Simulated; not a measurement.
A junction of GaP and GaAs (wurtzite type) with the (11-20) plane, the lattice of GaAs, plain interfaces has a valence offset of +0.22 eV and a conduction offset of -0.32 eV (GaAs less GaP; cell of 7/7 layers).

Plane-wave PAW runs of the program at 420 eV without spin–orbit coupling: superlattices relaxed at PBE give the line-up of the potential, and HSE06 the edges of the strained bulks, on coarser meshes and at the points of PBE's edges. Conduction edges are the lowest valleys, and lattices are PBE's, which mostly lie over measured ones. Materials are held in the type named, stable or not.

The pair is picked from cases where an offset moves by 0.05 eV or more; larger jumps than 0.2 eV per 1 % of strain, or 0.6 eV, are left out as doubtful line-ups.

Question: How do they change on going to the lattice of GaP, all else kept?

Answer: The valence offset moves by +0.35 eV to +0.57 eV, and the conduction offset moves by -0.33 eV to -0.65 eV.
